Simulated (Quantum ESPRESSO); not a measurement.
Worked example: self-consistent single point of a (111) slab of NiSi2 (cut from a parent of space group no. 225; 6 atoms in the cell) in Quantum ESPRESSO.

Level of theory: PBE, PSlibrary PAW (PBE) pseudopotentials (plane waves; Quantum ESPRESSO).

The change in words: vacuum of 6 angstrom (first run: 14 Å); tstress: true → default; tefield: default → true; dipfield: default → true; edir: default → 3; emaxpos: default → 0.97; eopreg: default → 0.05; and 1 further keys. Reference geometry:
```yaml
crystal:
  lattice:
    - [3.81397, 0.00000, 0.00000]
    - [1.90699, 3.30300, 0.00000]
    - [0.00000, 0.00000, 18.67109]
  atoms:
    - { symbol: Ni, position: [0.00000, 0.00000, 0.41661] }
    - { symbol: Ni, position: [0.33333, 0.33333, 0.58339] }
    - { symbol: Si, position: [0.66667, 0.66667, 0.37491] }
    - { symbol: Si, position: [0.33333, 0.33333, 0.45830] }
    - { symbol: Si, position: [0.00000, 0.00000, 0.54170] }
    - { symbol: Si, position: [0.66667, 0.66667, 0.62509] }
```

Reference input (self-consistent single point, DFT, PBE, plane waves, PSlibrary PAW (PBE) pseudopotentials): ecutwfc = 50 Ry; ecutrho = 300 Ry; occupations = smearing; smearing = gaussian; degauss = 0.0073499 Ry; potentials = {Ni: Ni.pbe-n-kjpaw_psl.1.0.0.UPF, Si: Si.pbe-n-kjpaw_psl.1.0.0.UPF}; K_POINTS = automatic 5 5 1 0 0 0; conv_thr = 1e-10 Ry; mixing_beta = 0.4. This run's input differs from it in these lines:

```diff
@@ -7,3 +7,4 @@
    tprnfor = .true.,
-   tstress = .true.,
+   tefield = .true.,
+   dipfield = .true.,
 /
@@ -19,2 +20,6 @@
    degauss = 0.0073499,
+   edir = 3,
+   emaxpos = 0.970,
+   eopreg = 0.05,
+   eamp = 0.0,
 /
@@ -28,8 +33,8 @@
 ATOMIC_POSITIONS crystal
-Ni    0.0000000000    0.0000000000    0.4166060000
-Ni    0.3333333333    0.3333333333    0.5833940000
-Si    0.6666666667    0.6666666667    0.3749110000
-Si    0.3333333333    0.3333333333    0.4583020000
-Si    0.0000000000    0.0000000000    0.5416980000
-Si    0.6666666667    0.6666666667    0.6250890000
+Ni    0.0000000000    0.0000000000    0.3540870000
+Ni    0.3333333333    0.3333333333    0.6459130000
+Si    0.6666666667    0.6666666667    0.2811330000
+Si    0.3333333333    0.3333333333    0.4270420000
+Si    0.0000000000    0.0000000000    0.5729580000
+Si    0.6666666667    0.6666666667    0.7188670000
 K_POINTS automatic
@@ -39,3 +44,3 @@
    0.5000000000     0.8660254038     0.0000000000
-   0.0000000000     0.0000000000     4.8954460757
+   0.0000000000     0.0000000000     2.7978963755
```

Output (repeated stretches shortened):

```
     Self-consistent Calculation

     iteration #  1     ecut=    50.00 Ry     beta= 0.40

---- Real-time Memory Report at c_bands before calling an iterative solver
           296 MiB given to the printing process from OS
            77 MiB allocation reported by mallinfo(arena+hblkhd)
------------------

     Adding external electric field

     Computed dipole along edir(3) :
        Elec. dipole          0.0515 Ry au,          0.1310 Debye
        Ion. dipole           0.0503 Ry au,          0.1278 Debye
        Dipole               -0.0906 Ry au,         -0.2303 Debye
        Dipole field         -0.0013 Ry au,

   [... lines left out ...]

---- Real-time Memory Report at c_bands before calling an iterative solver
           354 MiB given to the printing process from OS
           115 MiB allocation reported by mallinfo(arena+hblkhd)
------------------

     Adding external electric field

     Computed dipole along edir(3) :
        Elec. dipole          0.0502 Ry au,          0.1277 Debye
        Ion. dipole           0.0503 Ry au,          0.1278 Debye
        Dipole                0.0030 Ry au,          0.0075 Debye
        Dipole field          0.0000 Ry au,

        Potential amp.       -0.0016 Ry
        Total length         19.1572 bohr
     End of self-consistent calculation

     the Fermi energy is     5.0866 ev

!    total energy              =    -558.34399853 Ry
     estimated scf accuracy    <          8.9E-11 Ry
     smearing contrib. (-TS)   =      -0.00176449 Ry
     internal energy E=F+TS    =    -558.34223403 Ry

     electric field correction =       0.00000012 Ry
      -> PAW hartree energy AE =     185.23515381 Ry
      -> PAW hartree energy PS =    -184.54622541 Ry
      -> PAW xc energy AE      =    -418.56057024 Ry
      -> PAW xc energy PS      =     105.39975463 Ry
      -> total E_H with PAW    =     177.55656779 Ry
      -> total E_XC with PAW   =    -421.27196210 Ry

     convergence has been achieved in  18 iterations

     Forces acting on atoms (cartesian axes, Ry/au):

   [... lines left out ...]
     atom    3 type  2   force =    -0.00000005    0.00000014    0.00955915
     atom    4 type  2   force =    -0.00000005    0.00000011   -0.01295926
     atom    5 type  2   force =    -0.00000003    0.00000014    0.01296424
     atom    6 type  2   force =    -0.00000007    0.00000017   -0.00954399

     Total force =     0.022829     Total SCF correction =     0.000034

   JOB DONE.
```

The run converged in 18 iterations. Against the reference run the free energy goes up by 4.7 meV/atom and the largest force goes from 0.356 to 0.333 eV/Å. The full log also holds: “c_bands:  1 eigenvalues not converged”.

The starting cell has typed, rounded lattice constants, without a prior relaxation at this level. The slab is cut from that crystal, and its faces are unrelaxed. Its lattice was rescaled by up to half a per cent. Spin polarisation is off.

Cost on one core of a shared machine: roughly 60 s.
